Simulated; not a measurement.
**What tensor shear ε_xz = +1.71 % does to SnSe2**

Start from SnSe$_{2}$ in the CdI2 type structure (space group P-3m1, No. 164; a = 3.7936 Å, c = 5.7438 Å; layered, stacked along the Cartesian z axis). Axes: x lies along a and z along c of the hexagonal cell.

Perturbation: tensor shear ε_xz = +1.71 % (engineering shear γ = 0.0342), atoms relaxed at fixed cell.

The values are results of PBEsol-D3(BJ) (PAW; 420 eV plane waves; no spin-orbit coupling), not measurements. Γ-centred 10×10×6 mesh, Fermi–Dirac width 0.05 eV.

```tsv
quantity	base	changed	shift
volume per atom	23.86 Å³	23.86 Å³	-0.007 Å³
space group	P-3m1 (No. 164)	P-1 (No. 2)	–
shortest interatomic distance	2.704 Å	2.689 Å	-0.0144 Å
energy relative to the base (free energy F)	0 meV/atom	+1.3 meV/atom	+1.3 meV/atom
pressure (mean of the normal stresses, compression positive)	0.0 GPa	0.1 GPa	+0.1 GPa
band gap	zero	zero	–
largest internal atomic displacement	–	0.034 Å	–
stress (xx, yy, zz, yz, xz, xy; compression positive) (rough)	–	(0.0, 0.1, 0.1, -0.1, -0.5, 0.1) GPa	–
```

Final structure:

```
SnSe2
1.0
    3.79364     0.00000     0.06487
   -1.89682     3.28539    -0.03244
    0.09822     0.00000     5.74382
Sn Se
1 2
Direct
  0.00000   0.00000   0.00000
  0.32449   0.66712   0.27611
  0.67551   0.33288   0.72389
```

Without a gap, meshes like the base's 10×10×6 leave anisotropic stresses uncertain by several tenths of a GPa, and small strain energies with them. The base is relaxed to zero stress; only the changed cell carries an imposed strain. Whether these cells are dynamically stable was not tested. The final runs are not spin-polarised. Gaps under 0.05 eV, about the width of the smearing, are given as zero. A zero or small gap of SnSe2 can be the functional's error rather than a property of the material.
